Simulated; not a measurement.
Strongest site found for Ru on several surfaces, against an atom of hcp Ru.

Host crystals: corundum, with a band gap; rock-salt TiC, a metal or without a clear band gap (PBE, PBE, scalar-relativistic without spin-orbit coupling).

Computed with PBE (plane waves to 420 eV, PAW).

Counted are starts at which the adsorbate stayed whole and on top. Thin slabs; no dispersion, zero-point or thermal terms; positive values mean that Ru is less stable on the surface than in bulk hcp Ru, not that a free Ru atom wouldn't bind.

| surface, area an adsorbate | bonded to | E_ads (eV) | shortest bond to the host (Å) |
|---|---|---|---|
| rock-salt TiC (100) (C + Ti on top), 38 Å² | 2 C + 2 Ti | 2.41 | 2.04 |
| fcc Al (111), 28 Å² | 4 Al | ___ | 2.31 |
| hcp Co, ferromagnetic (0001), 22 Å² | 3 Co | ___ | ___ |
| corundum (0001) (Al on top), 20 Å² | 4 Al + 3 O | 4.76 | ___ |

Question: What belongs in the gaps?

Answer: 
- fcc Al (111), 28 Å², E_ads (eV): 1.25
- hcp Co, ferromagnetic (0001), 22 Å², E_ads (eV): 2.07
- hcp Co, ferromagnetic (0001), 22 Å², shortest bond to the host (Å): 2.35
- corundum (0001) (Al on top), 20 Å², shortest bond to the host (Å): 2.25
